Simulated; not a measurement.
The reference is GaSe in the beta-GaS type structure (space group P6_3/mmc, No. 194; a = 3.7690 Å, c = 15.9597 Å; layered, stacked along the Cartesian z axis).

(Cell as relaxed with PBE-D3(BJ).)

Levels (PAW): PBE-D3(BJ) (420 eV, no spin-orbit coupling); PBEsol-D3(BJ) (420 eV, no spin-orbit coupling).

Each level relaxes its own structure.

| base | PBE-D3(BJ) | PBEsol-D3(BJ) |
|---|---|---|
| volume per atom | 24.54 Å³ | 23.04 Å³ |
| lattice parameter a | 3.769 Å | 3.705 Å |
| band gap | 0.87 eV | 0.82 eV |

Modification: the layers are restacked (one layer a cell, next layer not shifted, start P-6m2; a/√3 is a third of the long diagonal of a hexagonal layer's cell, and shifts in brackets are in units of the in-plane vectors) and relaxed.

```csv
quantity,PBE-D3(BJ),PBEsol-D3(BJ)
band gap,1.25 eV,?
shift of the gap caused by the change,+0.39 eV,?
shortest interatomic distance,2.443 Å,?
energy relative to the base (σ→0),+19 meV/atom,?
```

**Question.** What does PBEsol-D3(BJ) give?

**Answer.** 
- band gap, PBEsol-D3(BJ): 1.35 eV
- shift of the gap caused by the change, PBEsol-D3(BJ): +0.53 eV
- shortest interatomic distance, PBEsol-D3(BJ): 2.413 Å
- energy relative to the base (σ→0), PBEsol-D3(BJ): +27 meV/atom

PBE-D3(BJ)'s band gap lies 0.10 eV below PBEsol-D3(BJ)'s; PBE-D3(BJ)'s shift of the gap caused by the change lies 0.147 eV below PBEsol-D3(BJ)'s; PBE-D3(BJ)'s shortest interatomic distance lies 0.030 Å above PBEsol-D3(BJ)'s (1.3 %); PBE-D3(BJ)'s energy relative to the base lies 9 meV/atom below PBEsol-D3(BJ)'s. Neither level is exact; PBEsol-D3(BJ) is the comparison here, not a measurement.

Whether these cells are dynamically stable was not tested.
